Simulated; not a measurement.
## Unnamed-code run on ScPb3 (I4/mmm, 4 atoms in the cell): self-consistent single point

Computed with LDA (PW92), PAW files made with PBE (plane waves; the unnamed code).

This input was run:

Unnamed-code input:
```yaml
crystal:
  lattice:
    - [-2.267300, 2.267300, 5.524685]
    - [2.267300, -2.267300, 5.524685]
    - [2.267300, 2.267300, -5.524685]
  atoms:
    - { symbol: Sc, position: [0.000000, 0.000000, 0.000000] }
    - { symbol: Pb, position: [0.750000, 0.250000, 0.500000] }
    - { symbol: Pb, position: [0.250000, 0.750000, 0.500000] }
    - { symbol: Pb, position: [0.500000, 0.500000, 0.000000] }
basis:
  ecutwfc: 420.0 eV
kpoints:
  mp_grid:
    grid: [7, 7, 7]
hamiltonian:
  xc: lda
  pseudopotentials:
    paw: { folder: ./paw }
    kind: paw
scf:
  occupations:
    method: gaussian
    width: 0.05 eV
output:
  forces: true
  eigenvalues: true
  stress: true
```

Log, with long lists cut:

```
WARN dft: RAYON_NUM_THREADS=1 ignored (pool sized by the plan → 1); use --threads N
Pseudopotentials: kind: paw
Pseudopotential: Sc, paw, valence charge 11
Pseudopotential: Pb, paw, valence charge 14
Crystal: 4 atoms, lattice volume = 113.602 Å³
Basis set: ecut = 420 eV, 2227 PW (Γ)
Bands: 32, of which v1, the nominal top of the filled ones, is band 27 counted from 1 (26 counted from 0)
Symmetry: 16 space group operations
Space group: I4/mmm (ITA 139), of the structure as read, at distance tolerance 4.8e-5 Å
k-points: 40 of 343
PAW frozen core: Sc, regenerated for the run's functional, and the local potential with it
PAW frozen core: Pb, regenerated for the run's functional, and the local potential with it
Initial density: superposition of atomic densities (chi_scale 0.1, normalization cell, long waves kept (reshape's long-wave potential 0.01 eV rms))
Initial wavefunctions: pseudopotential atomic-orbital guess
Eigensolver: davidson
Functional: x = slater, c = lda
SCF iter   1: F=—  HF=-36905.888409 eV  |F-HF|=—  |Δ(HF+E_count)|=         —  Δρ=1.24e-1  dr2=4.50e1  ethr=3.10e-3  ⟨swp⟩=7.2  Hψ=5638  notcnv=0
all-band conjugate gradients solve this SCF's bands
preconditioner: auto → Kerker (q_TF=auto, 2.403 Å⁻¹)
SCF iter   2: F=—  HF=-36903.196217 eV  |F-HF|=—  |Δ(HF+E_count)|=    2.69e0  Δρ=5.88e-2  dr2=1.18e1  ethr=3.10e-3  ⟨swp⟩=4.0  Hψ=2975  notcnv=0  defer=26
SCF iter   3: F=—  HF=-36902.097167 eV  |F-HF|=—  |Δ(HF+E_count)|=    1.10e0  Δρ=1.86e-2  dr2=1.10e0  ethr=3.10e-3  ⟨swp⟩=3.0  Hψ=1906  notcnv=0  defer=35
SCF iter   4: F=—  HF=-36901.972793 eV  |F-HF|=—  |Δ(HF+E_count)|=   1.24e-1  Δρ=5.24e-3  dr2=6.50e-2  ethr=2.08e-3  ⟨swp⟩=2.2  Hψ=1738  notcnv=0  defer=41
SCF iter   5: F=—  HF=-36901.964927 eV  |F-HF|=—  |Δ(HF+E_count)|=   7.87e-3  Δρ=2.14e-3  dr2=9.10e-3  ethr=1.23e-4  ⟨swp⟩=2.1  Hψ=1558  notcnv=0  defer=45
SCF iter   6: F=—  HF=-36901.963228 eV  |F-HF|=—  |Δ(HF+E_count)|=   1.70e-3  Δρ=2.62e-4  dr2=8.34e-5  ethr=1.72e-5  ⟨swp⟩=2.0  Hψ=2396  notcnv=0  defer=45
SCF iter   7: F=—  HF=-36901.963263 eV  |F-HF|=—  |Δ(HF+E_count)|=   3.48e-5  Δρ=8.57e-5  dr2=1.15e-5  ethr=1.57e-7  ⟨swp⟩=2.9  Hψ=2355  notcnv=0  defer=44
SCF iter   8: F=—  HF=-36901.963261 eV  |F-HF|=—  |Δ(HF+E_count)|=   1.16e-6  Δρ=4.66e-5  dr2=5.30e-6  ethr=2.18e-8  ⟨swp⟩=2.0  Hψ=2266  notcnv=0  defer=44
SCF iter   9: F=—  HF=-36901.963261 eV  |F-HF|=—  |Δ(HF+E_count)|=   6.67e-7  Δρ=1.96e-5  dr2=1.04e-6  ethr=9.99e-9  ⟨swp⟩=1.9  Hψ=1302  notcnv=0  defer=44
SCF iter  10: F=-36901.963260 eV  HF=-36901.963261 eV  |F-HF|=5.40e-8  |Δ(HF+E_count)|=   1.50e-7  Δρ=4.97e-6  dr2=6.00e-8  ethr=1.89e-10  ⟨swp⟩=9.5  Hψ=5790  notcnv=0
SCF 1 converged in 10 iterations: F = -36901.963260 eV  dr2 = 6.00e-8
SCF converged after 10 iterations
Free energy (F): -36901.963260 eV
Harris-Foulkes:  -36901.963261 eV  (|F-HF|=5.40e-8)
Internal energy: -36901.961089 eV  (E = F + TS)
E sigma→0 (E₀):  -36901.962175 eV
Entropy (-TS):   -0.002171 eV (-0.543 meV/atom)
Fermi energy:    10.628672 eV
--- Per-component energies (eV) ---
  E_band       = -274.201093
  E_kinetic    = 1089.408223
  E_local      = -3780.348826  (includes V_loc(G=0)·N_el)
  E_nonlocal   = 1075.452709
  E_hartree    = 1429.097060
  E_xc         = -696.674097
  E_vxc        = -520.148322  (∫ρ·V_xc dr)
  E_paw        = -31217.465848  (= ΣΔE_a)
  E_vpaw       = -996.764785  (= ΣTr[D̂ρ^β])
  E_aug_tail   = 0.000009  (compensation charges beyond the density's cutoff)
  E_ewald      = -4801.502368
  E_core_change = 0.072051  (= ΣΔE_core)
  E_smearing   = -0.002171  (= −TS)
  E_closure    = -0.000000  (closes the sum)
  Σ components = -36901.963260   (vs F -36901.963260, Δ=0.00e0)
--- Forces (eV/Å), atoms counted from 1 ---
  atom   1  Sc     0.00000000     0.00000000     0.00000000
   [... zero for the other atoms too ...]
  max |Σ_I F_I| component: 5.55e-17 eV/Å
--- Stress (GPa, compression-positive) ---
       -4.734971       0.000000      -0.000000
        0.000000      -4.734971       0.000000
       -0.000000      -0.000000      -4.695987
  P = ⅓ Tr σ = -4.7220 GPa (-47.220 kbar)
  The stress holds the Pulay correction. Without it, at fixed plane waves, as pw.x and ABINIT print it: P = -4.7446 GPa
--- Band table (eV; the first three rows and the last of 40) ---
  k-point 0: bands = ["-39.1955", "-18.1068", "-18.0607", "-18.0607", "-6.4758", "-6.2664", "-6.2149", "-6.1196", "-6.1196", "-6.0124", "-6.0124", "-5.9736", "-5.8998", "-5.8847", "-5.8830", "-5.8500", "-5.8500", "-5.8418", "-5.6527", "-0.6953", [...]
  k-point 1: bands = ["-39.1954", "-18.1066", "-18.0626", "-18.0617", "-6.4158", "-6.2238", "-6.1716", "-6.1361", "-6.0842", "-6.0278", "-6.0117", "-5.9614", "-5.9214", "-5.8963", "-5.8946", "-5.8763", "-5.8536", "-5.8519", "-5.7256", "-0.3977", [...]
  k-point 2: bands = ["-39.1952", "-18.1062", "-18.0655", "-18.0641", "-6.3349", "-6.1707", "-6.1302", "-6.0928", "-6.0814", "-6.0205", "-6.0067", "-6.0004", "-5.9593", "-5.9416", "-5.9106", "-5.9001", "-5.8950", "-5.8320", "-5.7704", "0.4738", [...]
  k-point 39: bands = ["-39.1954", "-18.1070", "-18.0621", "-18.0608", "-6.4379", "-6.2709", "-6.1933", "-6.1847", "-6.1733", "-5.9850", "-5.9673", "-5.9471", "-5.9223", "-5.8972", "-5.8806", "-5.8492", "-5.8476", "-5.7866", "-5.6992", "0.1034", [...]
```

The run converged in 10 iterations.

The starting cell comes from a database of computed structures (which also holds hypothetical and non-ambient phases and stackings), without a prior relaxation at this level. Spin-orbit coupling is off. With a pressure of about -5 GPa the cell is away from its equilibrium volume at this level. The unnamed code's pressure includes its estimate of the finite-basis (Pulay) stress.
